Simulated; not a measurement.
# Pressure series in Ag2S

Consider Ag2S in the anti-fluorite structure (space group Fm-3m, No. 225; a = 6.191 Å; a model cell, its experimental status unchecked).

Cell and atoms are relaxed at each pressure.

Computed with plane-wave PAW DFT at the r2SCAN level (unnamed code 500 eV), without spin-orbit coupling.

Two rows of this table had their results exchanged by mistake.

```csv
pressure,volume per atom (Å³),shortest distance (Å),band gap
pressure −2 GPa,20.38,2.708,zero
pressure −1 GPa,13.45,2.357,zero
pressure 3 GPa,19.05,2.648,zero
pressure 7 GPa,18.27,2.611,zero
pressure 15 GPa,17.13,2.556,zero
pressure 30 GPa,15.71,2.483,zero
pressure 50 GPa,14.49,2.417,zero
pressure 75 GPa,20.06,2.694,zero
pressure 100 GPa,12.69,2.312,zero
```

### Question
Which two?

### Answer
The rows for pressure −1 GPa and pressure 75 GPa: the volume has to fall steadily with pressure, so 20.06 Å³ belongs to pressure −1 GPa and 13.45 Å³ to pressure 75 GPa.

The mesh was chosen for an insulator and is coarse for the gapless case. Load acts through the strain it causes; cell and atoms are relaxed under it. No phonon test of stability was made. No other phases were tried under pressure. The final runs are not spin-polarised. This is not the structure that Ag2S has at room temperature and ambient pressure. The zero or small gap of Ag2S can change with the level of theory.
